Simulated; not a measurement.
System: cubic perovskite CsCdF3. Method: PBEsol-D3(BJ) (PAW).

Settings: plane-wave cutoff 520 eV, 8×8×8 k mesh, Fermi–Dirac smearing 0.01 eV, scalar-relativistic PAW data made under PBE.

Cell (relaxed at this level):

```
CdCsF3
1.0
    4.42764     0.00000     0.00000
    0.00000     4.42764     0.00000
    0.00000     0.00000     4.42764
Cs Cd F
1 1 3
Direct
  0.00000   0.00000   0.00000
  0.50000   0.50000   0.50000
  0.50000   0.00000   0.50000
  0.00000   0.50000   0.50000
  0.50000   0.50000   0.00000
```

Q: Give the computed bulk modulus, band gap, smallest direct gap on the k points sampled and pressure derivative B′ of the bulk modulus.

A: 
bulk modulus: 66.7 GPa
band gap: 3.27 eV
smallest direct gap on the k points sampled: 4.56 eV
pressure derivative B′ of the bulk modulus: 5.0

Note: the relaxation could not lower the start's symmetry, so the cell can be a saddle point above a distorted one.

Spin–orbit coupling is not included.

Computed values are for the static lattice.
